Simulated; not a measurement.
Consider NbP (space group I4_1md, No. 109; a = 3.320 Å, c = 11.288 Å).

Calculations: plane-wave PAW DFT at the PBEsol level (unnamed code 420 eV), no spin-orbit coupling.

One change was made to it. Results:

```tsv
quantity	base	after
density	6.61 g/cm³	9.67 g/cm³
c/a ratio	3.399	4.813
```

Task: Which change produced these results?
A. P → C
B. P → Au
C. P → Ru
D. P → Pd

Result: C, P → Ru. For comparison, the density in the other runs: P → Au gives 14.04 g/cm³; P → C gives 7.70 g/cm³; P → Pd gives 10.38 g/cm³.

A substituted structure can be a hypothetical phase: it was relaxed in the symmetry of its start and not tested for stability. No spin polarisation for NbRu, NbAu, NbC and NbPd. The base is NbP in its known NbAs-type structure, with the cell relaxed at this level. NbRu, NbAu and NbPd changed shape or symmetry markedly on relaxing and may have left the parent's structure type.
